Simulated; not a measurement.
Cohesive energy of L1₀ (CuAu-type) CoPt at two levels of theory

No measured value is used here.

```csv
level (code),value (eV/atom),cell (Å³/atom)
LDA,6.94,12.59
PBE,?,13.52
```

Complete the blanks.


- PBE, value (eV/atom): 5.37

Spin-polarised runs: LDA (parallel moments), PBE (parallel moments). Density-functional levels without +SOC have no spin–orbit coupling, which shifts binding energies of heavy elements. At both levels the free Pt atom was run with two unpaired electrons and has degenerate, partly filled levels, so its energy may lie somewhat above that of its ground state. Each level is taken at its own relaxed cell. The program's density-functional and Hartree–Fock values are scalar-relativistic unless marked +SOC, with PAW data made under PBE.
